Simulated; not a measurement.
A structure of rutile TiO2 (1 0 0) on 3C silicon carbide (0 0 1) (film strained to the substrate, faces as cut) off equilibrium:

```xyz
69
Lattice="9.2914 0.0000 -0.0182 0.0000 3.0971 -0.0098 2.0106 0.6869 27.6325" Properties=species:S:1:pos:R:3 pbc="T T T"
C      6.0559     1.5644     2.0189
C      3.0681     1.5616     1.9824
C      9.2333     1.5598     1.8330
C      6.1715     1.6058     6.3568
C      3.0206     1.5947     6.3654
C      9.2328     1.5943     6.3483
C      4.5736     3.1256     4.2075
C      1.4724     3.1220     4.1344
C      7.7044     3.1261     4.1237
C      6.1547     1.6870    10.7841
C      3.0378     1.6244    10.6754
C      9.3036     1.6104    10.8549
C      4.6201     3.1757     8.5016
C      1.4733     3.1516     8.5489
C      7.7131     3.1789     8.6084
Si     6.1034     3.1174     3.1506
Si     3.0488     3.1152     3.1312
Si     9.2338     3.1146     3.0398
Si     7.5736     1.5345     1.0010
Si     4.5762     1.5540     0.8725
Si     1.5687     1.5435     0.9224
Si     6.1941     3.1621     7.4495
Si     3.0311     3.1488     7.4479
Si     9.2198     3.1490     7.4446
Si     7.7021     1.5821     5.2462
Si     4.5905     1.5839     5.3112
Si     1.4783     1.5776     5.2630
Si     5.7152     3.2644    11.7771
Si     3.2981     3.1833    11.6885
Si     9.4128     3.1540    11.9245
Si     7.7127     1.6349     9.6987
Si     4.6244     1.6359     9.5602
Si     1.4969     1.6062     9.6137
Ti     9.2110     0.6650    16.7433
Ti     4.5589     0.6668    16.8051
Ti     2.2921     2.2979    14.5648
Ti     6.8642     2.0353    14.5952
O      1.7389     0.0397    12.7500
O      6.3644     0.3654    13.3210
O      3.6098     2.2056    17.4926
O      8.3297     2.1939    17.5377
O     10.1936     2.1809    15.6667
O      5.4824     2.1504    15.7349
O      3.2563     0.7088    15.0899
O      7.9240     0.5483    15.2455
Ti     9.1323     0.7641    21.2595
Ti     4.6043     0.7004    21.1987
Ti     2.1915     2.2607    19.0373
Ti     6.9083     2.2273    18.9795
O      1.3661     0.6494    18.0598
O      5.9777     0.6565    18.0452
O      3.7440     2.2287    22.1255
O      8.3234     2.2341    22.2011
O     10.1094     2.2035    20.3168
O      5.5371     2.2232    20.3611
O      3.1964     0.6665    19.8529
O      7.8112     0.6663    19.8521
Ti     9.3792     0.6975    25.6122
Ti     4.4413     0.6996    25.6902
Ti     2.2598     2.2429    23.3439
Ti     6.8445     2.2640    23.5946
O     10.6849     0.6836    22.5335
O      6.0116     0.6886    22.7585
O      3.6786     2.2463    26.9256
O      9.3826     2.2548    27.0185
O     10.2726     2.2419    24.7877
O      5.5344     2.2439    25.1066
O      3.1977     0.6932    24.4152
O      7.8676     0.6856    24.6485
```

All values below come from PBE (plane waves to 420 eV, PAW). Scalar-relativistic, without spin–orbit coupling; the runs are not spin-polarised. Its k-point mesh 3×7×1, Fermi–Dirac width 0.05 eV.

### Question
What forces act on the atoms (eV/Å, in the order given), and what is the pressure?

### Answer
| atom | Fx | Fy | Fz |
|---|---|---|---|
| C1 | 0.351 | -0.005 | 1.376 |
| C2 | -0.162 | 0.015 | 1.511 |
| C3 | 0.041 | 0.011 | 0.883 |
| C4 | 0.072 | -0.043 | 0.111 |
| C5 | 0.168 | -0.026 | -0.030 |
| C6 | -0.171 | -0.021 | 0.105 |
| C7 | 0.120 | 0.028 | 0.822 |
| C8 | -0.037 | -0.002 | 0.822 |
| C9 | -0.082 | -0.008 | 0.650 |
| C10 | -0.799 | 0.151 | -0.249 |
| C11 | 0.678 | 0.105 | -0.628 |
| C12 | 0.368 | -0.126 | -1.913 |
| C13 | -0.026 | -0.010 | -0.273 |
| C14 | 0.437 | -0.016 | -0.508 |
| C15 | -0.205 | -0.100 | -0.470 |
| Si16 | -0.017 | 0.006 | -1.591 |
| Si17 | -0.052 | 0.013 | -1.675 |
| Si18 | 0.015 | 0.002 | -1.570 |
| Si19 | 0.330 | 0.100 | 0.953 |
| Si20 | -0.203 | 0.004 | -1.196 |
| Si21 | -0.540 | 0.059 | 1.302 |
| Si22 | -0.134 | -0.015 | 0.031 |
| Si23 | -0.249 | 0.047 | 0.032 |
| Si24 | 0.313 | 0.046 | 0.135 |
| Si25 | 0.113 | 0.061 | -0.130 |
| Si26 | -0.146 | 0.021 | -0.216 |
| Si27 | -0.032 | 0.079 | -0.082 |
| Si28 | 0.487 | -0.069 | 0.148 |
| Si29 | -0.743 | -0.182 | 0.060 |
| Si30 | -0.835 | -0.046 | 0.872 |
| Si31 | 0.836 | 0.004 | 1.240 |
| Si32 | -0.278 | 0.037 | 0.912 |
| Si33 | -0.805 | 0.035 | 1.010 |
| Ti34 | 0.000 | -0.019 | 0.214 |
| Ti35 | -0.088 | -0.026 | 0.427 |
| Ti36 | -0.103 | -0.009 | 0.065 |
| Ti37 | 1.128 | 0.140 | 0.002 |
| O38 | 1.240 | -0.011 | 0.263 |
| O39 | -0.570 | 0.125 | -0.405 |
| O40 | 0.369 | -0.042 | -0.241 |
| O41 | 0.130 | -0.006 | -0.092 |
| O42 | 0.026 | -0.042 | -0.087 |
| O43 | -0.052 | 0.013 | -0.049 |
| O44 | -0.447 | 0.078 | -0.464 |
| O45 | -0.498 | -0.201 | -0.073 |
| Ti46 | 0.233 | -0.004 | -0.137 |
| Ti47 | -0.011 | -0.046 | -0.074 |
| Ti48 | 0.031 | -0.024 | -0.011 |
| Ti49 | 0.125 | -0.006 | 0.113 |
| O50 | -0.152 | 0.013 | -0.099 |
| O51 | -0.176 | -0.021 | -0.089 |
| O52 | -0.162 | 0.009 | 0.122 |
| O53 | -0.218 | 0.015 | 0.155 |
| O54 | -0.109 | 0.017 | 0.129 |
| O55 | 0.059 | -0.007 | -0.017 |
| O56 | -0.005 | -0.012 | 0.040 |
| O57 | -0.173 | 0.006 | -0.092 |
| Ti58 | 0.402 | -0.005 | -0.381 |
| Ti59 | 0.822 | -0.028 | -0.028 |
| Ti60 | 0.037 | -0.016 | -0.537 |
| Ti61 | 0.016 | -0.042 | -0.399 |
| O62 | 0.198 | 0.008 | 0.231 |
| O63 | 0.263 | 0.026 | 0.258 |
| O64 | 0.059 | -0.008 | -0.938 |
| O65 | -0.116 | -0.045 | -0.698 |
| O66 | -0.469 | -0.002 | 0.370 |
| O67 | -0.410 | 0.026 | 0.036 |
| O68 | 0.007 | -0.012 | 0.116 |
| O69 | -0.199 | -0.001 | -0.073 |

Pressure: -1.77 GPa.
